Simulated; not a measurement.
## SrHg: response to strain

The parent structure is SrHg in the CsCl type structure (space group Pm-3m, No. 221; a = 3.919 Å).

Strains are applied to the cell and any free atomic positions relax.

Computed with plane-wave PAW DFT at the PBEsol level (unnamed code 420 eV), no spin-orbit coupling.

| isotropic strain (%) | pressure (GPa) |
|---|---|
| -5.98 | 9.5 |
| -0.81 | ? |
| 0 | 0.0 |
| 1.16 | -1.0 |
| 1.63 | -1.4 |

Question: Fit P = P₀ − Bδ + Cδ² with δ = (1 + ε)³ − 1 to the rows shown and predict the withheld row.

Answer: Least squares on the printed values gives P₀ = 0.0 GPa, B = 34.4 GPa, C = 129 GPa (largest residual 0.0 GPa); this predicts 0.9 GPa, and the run gives 0.8 GPa, in agreement.

Stability against distortions was not tested.
